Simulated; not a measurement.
# What biaxial strain +1.21 %, plane normal [001], relaxed out of plane does to SnO

Start from SnO in the litharge type structure (space group P4/nmm, No. 129; a = 3.793 Å, c = 4.764 Å; layered, stacked along the Cartesian z axis). Axes: x, y, z lie along a, b, c of the conventional cell.

It is then changed as follows: tensile biaxial strain of 1.21 % in the plane normal to [001], as in epitaxy on a mismatched substrate; the out-of-plane cell vector and the atoms relax.

Calculations: r2SCAN+rVV10/PAW, scalar-relativistic without spin-orbit coupling, earlier PAW set. k-mesh 9×9×7 (Γ-centred); smearing 0.05 eV (Fermi–Dirac).

```json
[
 {"quantity": "volume per atom", "base": "17.13 Å³", "changed": "17.40 Å³", "shift": "+0.27 Å³"},
 {"quantity": "space group", "base": "P4/nmm (No. 129)", "changed": "P4/nmm (No. 129)", "shift": "–"},
 {"quantity": "shortest interatomic distance", "base": "2.216 Å", "changed": "2.228 Å", "shift": "+0.012 Å"},
 {"quantity": "pressure (mean of the normal stresses, compression positive)", "base": "0.0 GPa", "changed": "-1.5 GPa", "shift": "-1.5 GPa"},
 {"quantity": "band gap", "base": "zero", "changed": "0.22 eV", "shift": "–"},
 {"quantity": "gap character", "base": "absent", "changed": "indirect, from near Γ on the Γ–M line → M", "shift": "–"},
 {"quantity": "out-of-plane strain (rough)", "base": "–", "changed": "-0.85 %", "shift": "–"},
 {"quantity": "mean in-plane stress (compression positive) (rough)", "base": "–", "changed": "-2.2 GPa", "shift": "–"}
]
```

Cost of the whole job for the changed cell (relaxation, final SCF and bands): roughly 60 core-seconds.

In the unstrained cell the highest filled and lowest empty bands barely touch in energy, at Γ and M. Whether these cells are dynamically stable was not tested. All final runs are without spin polarisation. The zero or small gap of SnO can change with the level of theory.
